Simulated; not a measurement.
System: fcc Ce. Method: r²SCAN (PAW).

Numerical settings: plane-wave cutoff 560 eV, 18×18×18 k mesh, Fermi–Dirac smearing 0.05 eV, spin-polarised with parallel moments, scalar-relativistic PAW data made under PBE.

Cell (measured lattice):

```
CELL_PARAMETERS angstrom
      0.00000     2.58000     2.58000
      2.58000     0.00000     2.58000
      2.58000     2.58000     0.00000
ATOMIC_POSITIONS crystal
  Ce 0.00000 0.00000 0.00000
```
Starting moments (μB, in the order of the record's atoms Ce): 1.0.

Q: Predict the magnetic moment per atom (the cell's total over its atoms).

A: 
magnetic moment per atom (the cell's total over its atoms): 1.39 μB

Note: the magnetic order was assumed, not searched for or taken from measurement; the 4f shell is treated without U or exact exchange, so its levels and filling can be wrong; cell and atoms aren't relaxed at this level (pressure -1.6 GPa).

Moments are spin moments.

Spin–orbit coupling is not included.

Computed values are for the static lattice.
